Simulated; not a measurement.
Start of a relaxation of (Sn)4/(CdTe)10 zinc blende (110) superlattice on InSb (the substrate's cell is 0.3 % off cubic on its mesh, so the two in-plane strains differ):

```yaml
crystal:
  lattice:
    - [4.69647, 0.00000, 0.00000]
    - [0.00000, 6.62475, 0.00000]
    - [0.00000, 0.00000, 32.86325]
  atoms:
    - { symbol: Sn, position: [0.00000, 0.00000, 0.00000] }
    - { symbol: Sn, position: [0.50000, 0.25000, 0.00000] }
    - { symbol: Sn, position: [0.50000, 0.50000, 0.07182] }
    - { symbol: Sn, position: [0.00000, 0.75000, 0.07182] }
    - { symbol: Sn, position: [0.00000, 0.00000, 0.14364] }
    - { symbol: Sn, position: [0.50000, 0.25000, 0.14364] }
    - { symbol: Sn, position: [0.50000, 0.50000, 0.21546] }
    - { symbol: Sn, position: [0.00000, 0.75000, 0.21546] }
    - { symbol: Cd, position: [0.00000, 0.00000, 0.28701] }
    - { symbol: Te, position: [0.50000, 0.25000, 0.28701] }
    - { symbol: Cd, position: [0.50000, 0.50000, 0.35828] }
    - { symbol: Te, position: [0.00000, 0.75000, 0.35828] }
    - { symbol: Cd, position: [0.00000, 0.00000, 0.42955] }
    - { symbol: Te, position: [0.50000, 0.25000, 0.42955] }
    - { symbol: Cd, position: [0.50000, 0.50000, 0.50082] }
    - { symbol: Te, position: [0.00000, 0.75000, 0.50082] }
    - { symbol: Cd, position: [0.00000, 0.00000, 0.57210] }
    - { symbol: Te, position: [0.50000, 0.25000, 0.57210] }
    - { symbol: Cd, position: [0.50000, 0.50000, 0.64337] }
    - { symbol: Te, position: [0.00000, 0.75000, 0.64337] }
    - { symbol: Cd, position: [0.00000, 0.00000, 0.71464] }
    - { symbol: Te, position: [0.50000, 0.25000, 0.71464] }
    - { symbol: Cd, position: [0.50000, 0.50000, 0.78591] }
    - { symbol: Te, position: [0.00000, 0.75000, 0.78591] }
    - { symbol: Cd, position: [0.00000, 0.00000, 0.85718] }
    - { symbol: Te, position: [0.50000, 0.25000, 0.85718] }
    - { symbol: Cd, position: [0.50000, 0.50000, 0.92845] }
    - { symbol: Te, position: [0.00000, 0.75000, 0.92845] }
```

All values below come from PBE (plane waves to 420 eV, PAW). Scalar-relativistic, without spin–orbit coupling. Its k-point mesh 7×5×1, Fermi–Dirac width 0.01 eV.

Held fixed: cell quantities a, b, angles; free forces relaxed under 0.02 eV/Å.

### Question
What does it relax into, and how much energy is released?

### Answer
The energy falls by 0.190 eV, and the end has space group Pmn2_1, which the start had and the run cannot lower.

```yaml
crystal:
  lattice:
    - [4.69647, 0.00000, 0.00000]
    - [0.00000, 6.62475, 0.00000]
    - [0.00000, 0.00000, 32.87970]
  atoms:
    - { symbol: Sn, position: [0.00000, 0.98458, 0.00353] }
    - { symbol: Sn, position: [0.50000, 0.23343, 0.99740] }
    - { symbol: Sn, position: [0.50000, 0.45660, 0.07217] }
    - { symbol: Sn, position: [0.00000, 0.70865, 0.07147] }
    - { symbol: Sn, position: [0.00000, 0.95660, 0.14329] }
    - { symbol: Sn, position: [0.50000, 0.20865, 0.14400] }
    - { symbol: Sn, position: [0.50000, 0.48458, 0.21193] }
    - { symbol: Sn, position: [0.00000, 0.73343, 0.21806] }
    - { symbol: Cd, position: [0.00000, 0.99672, 0.28482] }
    - { symbol: Te, position: [0.50000, 0.25691, 0.28771] }
    - { symbol: Cd, position: [0.50000, 0.51876, 0.35888] }
    - { symbol: Te, position: [0.00000, 0.76587, 0.35928] }
    - { symbol: Cd, position: [0.00000, 0.01400, 0.43066] }
    - { symbol: Te, position: [0.50000, 0.26313, 0.42940] }
    - { symbol: Cd, position: [0.50000, 0.51319, 0.50074] }
    - { symbol: Te, position: [0.00000, 0.76235, 0.50141] }
    - { symbol: Cd, position: [0.00000, 0.01333, 0.57252] }
    - { symbol: Te, position: [0.50000, 0.26247, 0.57190] }
    - { symbol: Cd, position: [0.50000, 0.51333, 0.64294] }
    - { symbol: Te, position: [0.00000, 0.76247, 0.64356] }
    - { symbol: Cd, position: [0.00000, 0.01319, 0.71473] }
    - { symbol: Te, position: [0.50000, 0.26235, 0.71405] }
    - { symbol: Cd, position: [0.50000, 0.51400, 0.78481] }
    - { symbol: Te, position: [0.00000, 0.76313, 0.78606] }
    - { symbol: Cd, position: [0.00000, 0.01876, 0.85658] }
    - { symbol: Te, position: [0.50000, 0.26587, 0.85619] }
    - { symbol: Cd, position: [0.50000, 0.49672, 0.93064] }
    - { symbol: Te, position: [0.00000, 0.75691, 0.92775] }
```
